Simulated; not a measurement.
An H-capped wurtzite SiC nanowire along [0001], 48 atoms a period besides the caps, relaxed period 5.128 Å, atoms relaxed at each strain.

```tsv
strain	energy (meV a period)	axial force (nN)
-0.015	+164.9	-6.93
+0.015	+153.9	+6.42
```

The numbers are results of PBE (plane waves to 420 eV, PAW), not measurements. Mesh 1×1×6. No spin polarisation. It repeats along c; a and b span vacuum. An idealised model, cut from the bulk lattice. It keeps the symmetry and period of its start, so it need not be a minimum against all distortions. Buckling under compression is shut out by symmetry and the short period. Energies are free energies at a Fermi–Dirac width of 0.02 eV, from the unstrained cell.

Largest distance between nuclei across the axis 12.2 Å.

Question: Work out the axial stiffness dF/dε in two ways, and what it means for a modulus.

Answer: From the forces: (+6.42 − (-6.93))/0.030 = 445 nN. From the energies: (E₊ + E₋)/(ε² c) = 0.3188 eV/(0.015² × 5.128 Å) = 276.3 eV/Å = 443 nN. The two agree to within 1 %. A modulus needs an area, which is a convention at this size: a disc as wide as the nuclei (12.2 Å) gives 381 GPa, one 2.5 Å wider 262 GPa.
